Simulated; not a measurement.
The parent structure is Zn$_{2}$SnO$_{4}$ in the normal spinel structure (space group Fd-3m, No. 227; a = 8.637 Å; a hypothetical cell with all Sn on tetrahedral and all Zn on octahedral sites, whereas the real compound is an inverse spinel).

Calculations: PBEsol (PAW; 420 eV plane waves; no SOC).

One change was made to it. Results:

```tsv
quantity	base	after
electron mass	0.17 mₑ (at Γ)	0.20 mₑ (at Γ)
lattice parameter a	8.637 Å	8.486 Å
valence-band top at Γ (three highest levels, from the VBM)	0.00, 0.00, -0.08 eV	0.00, 0.00, -0.10 eV
```

Task: Which change produced these results?
A. pressure 5 GPa
B. pressure −1 GPa
C. pressure 10 GPa

Result: C, pressure 10 GPa. For comparison, the electron mass in the other runs: pressure 5 GPa gives 0.19 mₑ (at Γ); pressure −1 GPa gives 0.17 mₑ (at Γ).

The levels and masses belong to the bands next to the band gap. Load acts through the strain it causes; cell and atoms are relaxed under it. Masses are band curvatures over ±0.01 Å⁻¹ around the edge. Whether these cells are dynamically stable was not tested. No other phases were tried under pressure.
